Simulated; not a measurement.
The parent structure is Mg2Ge in the anti-fluorite structure (space group Fm-3m, No. 225; a = 6.367 Å).

All numbers come from r2SCAN (PAW; 500 eV plane waves; no spin-orbit coupling).

For the base:

```
Item                            Value
----------------------------  -------
Gap between the host's bands  0.44 eV
```

It is then changed as follows: electron doping at 2.0×10^21 cm⁻³ (0.129 per cell), with a uniform compensating background at fixed cell and a 300 K Fermi–Dirac width.

**Question.** Predict the new gap between the host's bands and Fermi level from band edge.

**Answer.** The gap between the host's bands shrinks by 0.02 eV, from 0.44 eV to 0.42 eV; the Fermi level relative to the doped band's edge (positive inside the band; to 0.05 eV) amounts to +0.65 eV.

Charged cell with a jellium background: band edges are those of the host's band count, energies are not comparable with the neutral cell, and many-body gap narrowing is missing. Whether these cells are dynamically stable was not tested.
